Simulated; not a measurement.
# Element substitutions in ZnSe

Take ZnSe in the zinc blende structure (space group F-43m, No. 216; a = 5.7330 Å) as the base.

Each row replaces one element on all its sites; cell and atoms are relaxed.

All numbers come from PBE (plane waves to 420 eV, PAW, scalar-relativistic without spin-orbit coupling).

Candidates:
(a) Se → S
(b) Zn → Al
(c) Zn → Cd
(d) Zn → Hg

Before the change:

* **Lattice parameter a**: 10.834 bohr

### Question
Order them by lattice parameter a, lowest first.

### Answer
(a) Se → S (10.287 bohr), (b) Zn → Al (11.416 bohr), (c) Zn → Cd (11.709 bohr), (d) Zn → Hg (11.829 bohr)

Relaxations started from symmetric cells, and stability against distortions was not tested. As relaxed here, AlSe is a hypothetical phase, not in the database extracts checked. The final runs are not spin-polarised. An odd electron count without spin: AlSe.

The program is an electronic-structure code.
